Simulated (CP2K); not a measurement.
Worked example: self-consistent single point of a (001) slab of Al2Au (cut from a parent of space group no. 225; 6 atoms in the cell) in CP2K.

Level of theory: PBE, GPW, DZVP-MOLOPT-SR-GTH basis, GTH-PBE potentials (GTH_POTENTIALS) (CP2K).

The change in words: atoms moved at random. Reference geometry:
```
CELL_PARAMETERS angstrom
      4.22217     0.00000     0.00000
     -4.22217     4.22217     0.00000
      0.00000     0.00000    20.50350
ATOMIC_POSITIONS crystal
  Al 0.50000 0.00000 0.53661
  Al 0.50000 0.50000 0.53661
  Al 0.50000 0.50000 0.39018
  Al 0.50000 0.00000 0.39018
  Au 0.00000 0.00000 0.60982
  Au 0.00000 0.50000 0.46339
```

Reference input (self-consistent single point, DFT PBE, GPW, DZVP-MOLOPT-SR-GTH basis, GTH-PBE potentials (GTH_POTENTIALS)): CUTOFF = 500 Ry; REL_CUTOFF = 60 Ry; SMEAR/METHOD = FERMI_DIRAC; ELECTRONIC_TEMPERATURE = 1160.45 K; KPOINTS/SCHEME = MONKHORST-PACK 10 10 1; GAMMA_CENTERED = T; XC_FUNCTIONAL = PBE; Al/BASIS_SET = DZVP-MOLOPT-SR-GTH-q3; Al/POTENTIAL = GTH-PBE-q3; Au/BASIS_SET = DZVP-MOLOPT-SR-GTH-q11; Au/POTENTIAL = GTH-PBE-q11; METHOD = GPW. This run's input differs from it in these lines:

```diff
@@ -70,8 +70,8 @@
       SCALED
-      Al       0.50000000     0.00000000     0.53661100
-      Al       0.50000000     0.50000000     0.53661100
-      Al       0.50000000     0.50000000     0.39017700
-      Al       0.50000000     0.00000000     0.39017700
-      Au       0.00000000     0.00000000     0.60982300
-      Au       1.00000000     0.50000000     0.46339400
+      Al       0.52216300     0.00607500     0.53514200
+      Al       0.52009000     0.50983800     0.53614300
+      Al       0.47144200     0.48795200     0.39047900
+      Al       0.49487300    -0.00188800     0.38981900
+      Au      -0.01245300    -0.00395700     0.61111500
+      Au       1.00388600     0.50198000     0.46409500
     &END COORD
```

Output (repeated stretches shortened):

```
 SCF WAVEFUNCTION OPTIMIZATION

  Step     Update method      Time    Convergence         Total energy    Change
     1 NoMix/Diag. 0.20E+00      -     1.03579744       -74.9348050073 -7.49E+01
     2 Broy./Diag. 0.20E+00      -     0.08899726       -78.2471696601 -3.31E+00
     3 Broy./Diag. 0.20E+00      -     0.15452864       -76.4429820926  1.80E+00
     4 Broy./Diag. 0.20E+00      -     0.03886643       -74.9521889925  1.49E+00
     5 Broy./Diag. 0.20E+00      -     0.01462160       -74.6635053795  2.89E-01
     6 Broy./Diag. 0.20E+00      -     0.00870118       -74.7401964966 -7.67E-02
   [... 16 lines left out ...]
    23 Broy./Diag. 0.20E+00      -     0.00000684       -74.7567317719  1.21E-05
    24 Broy./Diag. 0.20E+00      -     0.00000138       -74.7567299769  1.80E-06
    25 Broy./Diag. 0.20E+00      -     0.00000231       -74.7567106706  1.93E-05
    26 Broy./Diag. 0.20E+00      -     0.00000061       -74.7566987747  1.19E-05
  *** SCF run converged in    26 steps ***

  Overlap energy of the core charge distribution:               0.00000000423722
  Self energy of the core charge distribution:               -138.27426064577216
  Core Hamiltonian energy:                                     40.99902700140947
  Hartree energy:                                              36.05934731840204
  Exchange-correlation energy:                                -13.53766014974325
  Electronic entropic energy:                                  -0.00315230738965
  Fermi energy:                                                -0.02479462239502

  Total energy:                                               -74.75669877471333
  Total energy (extrapolated to T->0):                        -74.75512262101850

                     Mulliken Population Analysis

   [... lines left out ...]

 STRESS| Analytical stress tensor [bar]
 STRESS|                        x                   y                   z
 STRESS|      x        3.25649877287E+03  -1.86314162305E+02  -1.85782139384E+03
 STRESS|      y       -1.86314162305E+02   3.29736052358E+03   4.51408244799E+02
 STRESS|      z       -1.85782139384E+03   4.51408244799E+02   5.34710638154E+03
 STRESS| 1/3 Trace                                             3.96698855933E+03
```

The run converged in 26 iterations. Against the reference run the free energy rises by 15.2 meV/atom and the largest force goes from 0.622 to 0.870 eV/Å.

The starting cell comes from a database of computed structures (which also holds hypothetical and non-ambient phases and stackings), without a prior relaxation at this level. The slab is cut from that crystal, and its faces are unrelaxed. Its lattice was rescaled in the plane by a random factor within 2.5 % of one. For this run, on top of that: atoms moved at random. The two faces of this cut differ, and no dipole correction was used. Values carry the incompleteness of an atom-centred basis.

Cost on one core of a shared machine: roughly 70 s.
